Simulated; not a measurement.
Substrate model: beta-cristobalite SiO2(100) with geminal silanols, 2x2 cell, lowest Si atoms H-capped and held; cell 10.3 x 10.3 Å; in-plane lattice constant set by hand; about 5 Å thick over its heavy atoms, 20 atoms held. Calculation: PBE-D3(BJ) (plane waves to 420 eV, PAW). Sampling: 1x1x1 k points. Some slab states, those with an expected open shell, are spin-polarised and the others are not. Results hold for this slab, coverage and mesh. Energies are static: no zero-point or thermal part. Relaxed states are local minima reached from one prepared geometry each.

One SiH3 a cell is brought to beta-cristobalite SiO2(100) with geminal silanols. Relaxed result near the molecule:

| atom | x (Å) | y (Å) | z (Å) |
|---|---|---|---|
| O(15) | 0.558 | 6.812 | 4.867 |
| O(36) | 1.528 | 10.342 | 6.586 |
| H(37) | 1.475 | 9.562 | 7.168 |
| O(40) | 1.498 | 5.124 | 6.586 |
| O(42) | -1.052 | 5.861 | 6.807 |
| H(51) | 3.157 | 5.629 | 6.604 |
| Si(a0) | 1.455 | 7.550 | 9.142 |
| H(a1) | 1.502 | 7.864 | 7.676 |
| H(a2) | 2.688 | 6.812 | 9.542 |
| H(a3) | 0.203 | 6.810 | 9.471 |

Q: What is the adsorption energy against the free SiH3 and the slab before, and how much of it is dispersion?

A: -0.22 eV (negative: bound); the D3 term gives -0.20 eV of it, the free SiH3 being spin-polarised. Its closest contact to the surface is H(a1) to H(37) at 1.77 Å.

The cristobalite slab is an idealised model of a hydroxylated silica surface, not a relaxed bulk phase.
